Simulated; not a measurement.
A computed series for Ca2RuO4: pressure series

Base system: Ca2RuO4 (space group Cmce, No. 64; ferromagnetic; a cell from a computed database, its experimental status unchecked).

```
CELL_PARAMETERS angstrom
      6.20796    -2.61750     0.00000
      6.20796     2.61750     0.00000
      0.00000     0.00000     5.23535
ATOMIC_POSITIONS crystal
  Ca 0.65346 0.65346 0.00000
  Ca 0.34654 0.34654 0.00000
  Ca 0.84654 0.84654 0.50000
  Ca 0.15346 0.15346 0.50000
  Ru 0.00000 0.00000 0.00000
  Ru 0.50000 0.50000 0.50000
  O  0.33416 0.33416 0.50000
  O  0.66584 0.66584 0.50000
  O  0.16584 0.16584 0.00000
  O  0.83416 0.83416 0.00000
  O  0.18434 0.81566 0.68434
  O  0.81566 0.18434 0.31566
  O  0.31566 0.68434 0.18434
  O  0.68434 0.31566 0.81566
```

Cell and atoms are relaxed at each pressure.

All numbers come from PBEsol (PAW; 420 eV plane waves; without spin-orbit coupling).

```tsv
pressure (GPa)	volume per atom (Å³/atom)
-2	12.312
-1	12.231
0	12.153
0.3	12.131
0.7	12.101
1.5	12.041
5	11.799
7.5	?
10	11.492
```

Q: Fit the third-order Birch–Murnaghan form P(V) = (3B₀/2)[(V₀/V)^(7/3) − (V₀/V)^(5/3)]·[1 + (3/4)(B₀′ − 4)((V₀/V)^(2/3) − 1)] (squares taken in P) to the rows shown and predict the withheld row.

A: Least squares on the printed values gives V₀ = 12.153 Å³/atom, B₀ = 159 GPa, B₀′ = 4.2; this predicts 11.640 Å³/atom, and the run gives 11.640 Å³/atom, in agreement.

The magnetic state is the one reached from the starting moments; the real material's order can differ, and small cells can't hold many antiferromagnetic ones. Load acts through the strain it causes; cell and atoms are relaxed under it. Stability against distortions was not tested. No other phases were tried under pressure. No Hubbard U is applied, and correlation can decide whether such a compound is a metal.
